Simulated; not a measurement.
NaCl (Fm-3m), the program with PBE, rigid bands: Condition of this run: functional PBE, cell relaxed with it. band gap 5.00 eV, N_c = 6.43e18 cm⁻³ and N_v = 5.70e20 cm⁻³ at 300 K, conductivity masses of 0.413 mₑ (electrons) and 3.35 mₑ (holes). Take k_BT = 0.02585 eV.

Question: A film of it is 3 nm thick. Estimate the confinement energies in an infinite well.

Answer: ħ²π²/(2m t²) = 0.376 eV·nm²/(m/mₑ × t²) gives 101 meV for electrons and 12.5 meV for holes, so the gap would widen to about 5.11 eV. Finite barriers and nonparabolic bands lower this, and with several valleys or bands the heaviest mass along the normal sets the lowest level, not this average.

Question: Find the intrinsic carrier density and the intrinsic Fermi level.

Answer: n_i = √(N_c N_v) exp(−E_g/2k_BT) = 6.05e19 × exp(−96.70) = 6.1e-23 cm⁻³. The level lies (k_BT/2) ln(N_v/N_c) = 58 meV from mid-gap (positive towards the conduction band). Each 0.1 eV added to the gap lowers n_i by a factor of 6.9.

Question: What thermal injection velocity √(2k_BT/πm) limits a ballistic channel?

Answer: 8.37e6 cm/s for electrons and 2.94e6 cm/s for holes, a ratio of √(m_h/m_e) = 2.85, for dilute carriers.

Rigid, parabolic bands with the computed gap; masses take one relaxation time for all states. Spin-orbit coupling is left out; where it splits the top of the valence band, N_v and the p-type Seebeck coefficient come out somewhat high without it.
